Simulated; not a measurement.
A set of related cells and their work function (top / bottom face where they differ).

Cell A: a slab of Mo (bcc, Im-3m) cut along (110), 7 atoms, oblique cell of 3.16 × 2.74 Å (7.1 Å²), symmetry Cmmm within 0.02 Å, 13.2 Å thick under 16 Å of vacuum, in-plane vectors held at the crystal's; planes from bottom to top: Mo × 7; all atoms within 0.5 Å of the crystal's sites, in a cell too small to show a reconstruction; spin state with PBE: run without spin, k-point mesh 18×21×1.
```
Mo
1.0
    3.16109     0.00000     0.00000
    1.58054     2.23523     0.00000
    0.00000     0.00000    29.41135
Mo
7
Direct
  0.00000   0.00000   0.27513
  0.50000   0.00000   0.34756
  0.00000   0.00000   0.42396
  0.50000   0.00000   0.50000
  0.00000   0.00000   0.57604
  0.50000   0.00000   0.65244
  0.00000   0.00000   0.72487
```

Cell B: a slab of Mo (bcc, Im-3m) cut along (110), 16 atoms, oblique cell of 6.32 × 2.74 Å (14.1 Å²), symmetry Pm within 0.02 Å, 15.6 Å thick under 17 Å of vacuum, in-plane vectors held at the crystal's; planes from bottom to top: N | Mo2 × 7 | N; added, foreign or displaced atoms, above the top plane and below the bottom plane: two times N bound to 3 Mo at 1.93–2.05 Å; spin state with PBE: run without spin, k-point mesh 9×21×1.
```
Mo7N
1.0
    6.32217     0.00000     0.00000
    1.58054     2.23523     0.00000
    0.00000     0.00000    32.09427
Mo N
14 2
Cartesian
  0.02879   0.08827   9.28668
  3.10220  -0.06873   9.36266
  4.74036  -0.00790  11.59152
  1.57027  -0.00529  11.55773
 -0.01402  -0.01044  13.81531
  3.16152   0.01479  13.81378
  4.73597   0.00543  16.04714
  1.57431  -0.00072  16.04714
 -0.01402  -0.01044  18.27896
  3.16152   0.01479  18.28050
  4.74036  -0.00790  20.50275
  1.57027  -0.00529  20.53655
  0.02879   0.08827  22.80760
  3.10220  -0.06873  22.73162
  1.64172   0.54575  23.83277
  1.64172   0.54575   8.26150
```

Cell C: a slab of Mo (bcc, Im-3m) cut along (110), 9 atoms, oblique cell of 3.16 × 2.74 Å (7.1 Å²), symmetry Amm2 within 0.02 Å, 15.6 Å thick under 16 Å of vacuum, in-plane vectors held at the crystal's; planes from bottom to top: N | Mo × 7 | N; added, foreign or displaced atoms, above the top plane and below the bottom plane: two times N bound to 3 Mo at 1.95–2.00 Å; spin state with PBE: run without spin, k-point mesh 18×21×1.
```yaml
crystal:
  lattice:
    - [3.16109, 0.00000, 0.00000]
    - [1.58054, 2.23523, 0.00000]
    - [0.00000, 0.00000, 32.09427]
  atoms:
    - { symbol: Mo, position: [0.01307, 0.97388, 0.28778] }
    - { symbol: Mo, position: [0.48785, 0.02432, 0.36077] }
    - { symbol: Mo, position: [0.98436, 0.03129, 0.43059] }
    - { symbol: Mo, position: [0.48433, 0.03133, 0.50000] }
    - { symbol: Mo, position: [0.98436, 0.03129, 0.56941] }
    - { symbol: Mo, position: [0.48785, 0.02432, 0.63923] }
    - { symbol: Mo, position: [0.01307, 0.97388, 0.71222] }
    - { symbol: N, position: [0.39755, 0.20484, 0.74379] }
    - { symbol: N, position: [0.39755, 0.20484, 0.25621] }
```

Plane-wave PAW calculations with the program, its default PAW set, cutoff 420 eV, 500 eV for r2SCAN. The structures are at rest with PBE, within the held lattices; other levels are single points on them. Neutral cells; Fermi-Dirac smearing of at most 0.10 eV in the solids, energies taken to zero width. The lattices are those relaxed with PBE, so at other levels the solids can be strained, which adds to the spread. No structure search was made; lower ones may exist. No Hubbard U is applied. No correction for cell size. The runs are scalar-relativistic, without spin-orbit coupling. A dispersion term ran beside these levels; it doesn't touch the electrons. Vacuum level less Fermi level; the slabs are metallic.

Task: What does PBE give for the work function (top / bottom face where they differ) of each cell (eV)?

Result: 
| cell | PBE |
|---|---|
| A | 4.54 |
| B | 5.54 |
| C | 6.36 |

With PBE the top face's value is lowest for A and highest for C.

Task: And at the other levels?

Result: 
```
cell  r2SCAN
----  ------
A       4.58
B       5.64
C       6.55
```

With r2SCAN the top face's value is lowest for A and highest for C.
